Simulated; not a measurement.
Take ZnS in the wurtzite structure (space group P6_3mc, No. 186; a = 3.782 Å, c = 6.208 Å) as the base.

Modification: Zr takes the place of Zn on all its sites; the structure is relaxed again.

Levels (PAW): PBEsol (420 eV, no SOC); r2SCAN (500 eV, no spin-orbit coupling).

The geometry is relaxed with PBEsol. Both levels are run without spin polarisation.

- PBEsol pressure: 0.00 GPa
- PBEsol band gap: under 0.05 eV
- PBEsol width of the top valence band: 1.05 eV

Q: How does going to r2SCAN change the pressure, band gap and width of the top valence band?

A: The pressure goes from zero to 4.15 GPa; the band gap stays under 0.05 eV; the width of the top valence band grows by 0.13 eV, from 1.05 eV to 1.18 eV.

Higher levels are single points at the geometry relaxed with the first level. A substituted structure can be a hypothetical phase: it was relaxed in the symmetry of its start and not tested for stability. A zero or small gap at this level can be the functional's error rather than a property of the material.
